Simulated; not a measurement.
## Element substitutions in Zn

Base system: Zn in the hcp (Mg type) structure (space group P6_3/mmc, No. 194).

```
Zn
1.0
    2.58077     0.00000     0.00000
   -1.29038     2.23501     0.00000
    0.00000     0.00000     5.10532
Zn
2
Direct
  0.33333   0.66667   0.75000
  0.66667   0.33333   0.25000
```

Each row replaces one element on all its sites; cell and atoms are relaxed. The Zn cell is not fully relaxed: it keeps stresses of 0.7 GPa in the plane and −1.2 GPa along c (compression positive), and Zn is soft along c, so its c/a ratio is only rough. Fe was run ferromagnetic, with about 2.9 μB per atom; the others were run without spin polarisation.

All numbers come from r2SCAN (plane waves to 500 eV, PAW, no SOC).

```csv
change,c/a ratio,shortest interatomic distance
base,1.978,258.1 pm
Zn → Hg,(withheld),(withheld)
Zn → Cd,1.957,296.2 pm
Zn → Ga,1.679,(withheld)
Zn → Fe,(withheld),253.3 pm
```

**Question.** Complete the table.

**Answer.** 
- Zn → Hg, c/a ratio: 1.569
- Zn → Hg, shortest interatomic distance: 336.5 pm
- Zn → Ga, shortest interatomic distance: 291.4 pm
- Zn → Fe, c/a ratio: 1.732

Other magnetic orders of hcp Fe were not tried, and its cell depends on the order. A substituted structure can be a hypothetical phase: it was relaxed in the symmetry of its start and not tested for stability.

The program is an electronic-structure code.
